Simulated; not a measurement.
The reference is Ni in the fcc (Cu type) structure (space group Fm-3m, No. 225; a = 3.5206 Å; ferromagnetic; relaxed with 0.1 eV smearing). Axes: x, y, z lie along the cube axes.

The values are results of PBE, without spin-orbit coupling, not measurements.

Base values:

The volume per atom comes out as 10.91 Å³. The pressure comes out as 0.0 GPa.

One thing is altered: tensile biaxial strain of 0.93 % in the plane normal to [111], as in epitaxy on a mismatched substrate; the out-of-plane cell vector and the atoms relax.

### Question
What happens to the energy relative to the base, volume per atom and pressure?

### Answer
The energy increases by 2.4 meV/atom; the volume per atom goes up by 0.14 Å³ to 11.05 Å³; the pressure (mean of the normal stresses, compression positive) goes from zero to -2.4 GPa.

The magnetic state is the one reached from the starting moments; the real material's order can differ, and small cells can't hold many antiferromagnetic ones. Stability against distortions was not tested.
